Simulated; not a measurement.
## Stackings of ZrS2 on ZrS2

Shifts are of the upper layer in fractions of its own cell; each row is held in its registry by symmetry or ends near it. The vacuum step is the top level less the bottom one. Sheets (ZrS2 octahedral (1T)).

Values marked by level come from PBE+D3(BJ) (plane waves to 420 eV, PAW); PBE (plane waves to 420 eV, PAW); r2SCAN (plane waves to 500 eV, PAW). Geometries and values that name no level are of the first. Scalar-relativistic, without spin–orbit coupling; PBE gaps are too small against experiment. A dipole correction is on.

```csv
registry and contact,space group,spacing (Å),energy over the lowest (meV/Å²),vacuum step (eV),PBE gap (eV)
"antiparallel, no shift; facing S atop S",P-6m2,3.36,7.3,0.00,0.97
"antiparallel, shifted by (1/3,2/3); facing atoms over hollows or bridges",P3m1,(withheld),(withheld),-0.05,1.05
"parallel, no shift; facing atoms over hollows or bridges",P-3m1,2.83,0.0,0.00,1.04
"parallel, shifted by (1/3,2/3); facing atoms over hollows or bridges",P-3m1,2.98,2.8,0.00,0.94
"parallel, shifted by (2/3,1/3); facing S atop S",P-3m1,3.36,7.4,0.00,1.02
```

### Question
Fill in the missing entries.

### Answer

- antiparallel, shifted by (1/3,2/3); facing atoms over hollows or bridges, spacing (Å): 2.91
- antiparallel, shifted by (1/3,2/3); facing atoms over hollows or bridges, energy over the lowest (meV/Å²): 1.5
